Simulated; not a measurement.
A run: Yb with a change (uniaxial strain ε_yy = −2.84 %); PBE, without spin-orbit coupling, earlier PAW set.

Input:

Input:
```yaml
crystal:
  lattice:
    - [0, 2.5371634524, 2.6113250848]
    - [2.6113250848, 0, 2.6113250848]
    - [2.6113250848, 2.5371634524, 0]
  atoms:
    - { symbol: Yb, position: [0, 0, 0] }
basis: { ecutwfc: 420, ecutrho_ratio: 4, xc_grid: 2, fft_grid_basis: typed }
kpoints: { mp_grid: { grid: [15, 15, 15] } }
hamiltonian:
  xc: pbe
  dispersion: none
  pseudopotentials: { paw: { folder: ./paw }, kind: paw }
scf: { occupations: { method: fermi_dirac, width: 0.05 }, convergence: { dr2_threshold: 0.0000000001 } }
relax: { f_tol: 0.005, max_steps: 50 }
output: { forces: true, stress: true }
checkpoint: { write: state.ck, write_every: 1000 }
```

Output (explanatory and most iteration lines left out):

```
Relaxation: its limit of steps is 50 (relax.max_steps)
Pseudopotential: Yb, paw, valence charge 24
Crystal: 1 atoms, lattice volume = 34.602 Å³
Basis set: ecut = 420 eV, 661 PW (Γ), exchange–correlation on 50×50×50 points (8 copies of the dense FFT grid, shifted against one another)
Bands: 16, of which v1, the nominal top of the filled ones, is band 12 counted from 1 (11 counted from 0)
Symmetry: 16 space group operations
Space group: I4/mmm (ITA 139), of the structure as read, at distance tolerance 3.3e-5 Å
k-points: 288 of 3375
Functional: x = pbe(κ = 0.804, μ = 0.2195149727645171), c = pbe(β = 0.06672455060314922)
SCF iter   1: F=—  HF=-13795.443211 eV  |F-HF|=—  |Δ(HF+E_count)|=         —  Δρ=5.26e-2  dr2=6.70e-1  ethr=3.10e-3  ⟨swp⟩=6.0  Hψ=25753  notcnv=0
SCF iter   2: F=—  HF=-13795.380804 eV  |F-HF|=—  |Δ(HF+E_count)|=   6.24e-2  Δρ=1.69e-2  dr2=7.51e-2  ethr=2.79e-3  ⟨swp⟩=3.0  Hψ=11018  notcnv=0
SCF 1 converged in 13 iterations: F = -13795.360106 eV  dr2 = 6.35e-12
relax step   1: F+E_penalty+E_count = -13795.36010587 eV  Δ(F+E_penalty+E_count) = +0.000e0 eV  max|allowed force component| = 0.000e0 eV/Å  Δτ_max = 0.0000 Å  (13 SCF iters, accepted)
SCF converged after 13 iterations
Free energy (F): -13795.360106 eV
Internal energy: -13795.349111 eV  (E = F + TS)
E sigma→0 (E₀):  -13795.354608 eV
Entropy (-TS):   -0.010995 eV (-10.995 meV/atom)
Fermi energy:    10.947763 eV
--- Forces (eV/Å), atoms counted from 1 ---
  atom   1  Yb     0.00000000     0.00000000    -0.00000000
--- Stress (GPa, compression-positive) ---
        0.534092      -0.000000      -0.000000
       -0.000000       0.647125      -0.000000
       -0.000000      -0.000000       0.534092
  P = ⅓ Tr σ = 0.5718 GPa (5.718 kbar)
--- Relaxed structure (1 steps of the walk, 1 accepted, 0 SCFs on fresh bases) ---
  atoms:
    - { symbol: Yb, position: [0.0, 0.0, 0.0] }
```

The state of the 4f shell was not checked for lower solutions. Whether these cells are dynamically stable was not tested. The final runs are not spin-polarised. The cell was made from Yb in the fcc (Cu type) structure (space group Fm-3m, No. 225) by this change: uniaxial strain ε_yy = −2.84 %.
